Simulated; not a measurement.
The reference is PtSe2 in the CdI2 type structure (space group P-3m1, No. 164; a = 3.772 Å, c = 4.821 Å; layered; relaxed with 0.1 eV smearing).

Level of theory: PBE-D3(BJ) (PAW, without spin-orbit coupling).

For the base:

| Item | Value |
|---|---|
| Pressure | 0.0 GPa |
| Band gap | zero |

Now apply this change: an isotropic linear strain of −0.50 %, atoms relaxed at fixed cell.

Question: Predict the new pressure.

Answer: The pressure (mean of the normal stresses, compression positive) goes from zero to 1.3 GPa.

Question: Predict the new band gap.

Answer: The band gap remains zero.

Whether these cells are dynamically stable was not tested. All final runs are without spin polarisation. The zero gap fits bulk PtSe2, which is a semimetal.
